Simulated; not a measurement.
ZrS3 (P2₁/m, No. 11, 8 atoms in the cell; start mp-9921), treated with r²SCAN+rVV10 (plane waves, PAW).

Settings: plane-wave cutoff 560 eV, 8×10×4 k mesh (along the axes of the cell as run), Fermi–Dirac smearing 0.01 eV, scalar-relativistic PAW data made under PBE.

Cell (relaxed at this level):

ZrS3 is modelled in the monoclinic space group P2₁/m (No. 11), Pearson symbol mP8. Lattice parameters: a = 5.148 Å, b = 3.637 Å, c = 9.014 Å, α = 90.00°, β = 97.37°, γ = 90.00°. Zr on 2e is surrounded by 8 S at 2.608–2.727 Å. S1 on 2e has 1 S at 2.070 Å and 2 Zr at 2.618 Å (trigonal pyramidal). S2 on 2e has 4 Zr at 2.608–2.727 Å. S3 on 2e has 1 S at 2.070 Å and 2 Zr at 2.611 Å (trigonal pyramidal). (Neighbours: up to the widest gap in distance over summed covalent radii, below 1.35, at either atom; cation-cation and far metal-metal contacts left out.)

Task: Give the computed band gap, smallest direct gap on the k points sampled and direct gap at Γ.

Result: 
- band gap = 1.44 eV
- smallest direct gap on the k points sampled = 1.53 eV
- direct gap at Γ = 1.55 eV

Spin–orbit coupling is not included.

A start named mp-… is a Materials Project structure, which need not be a measured phase.
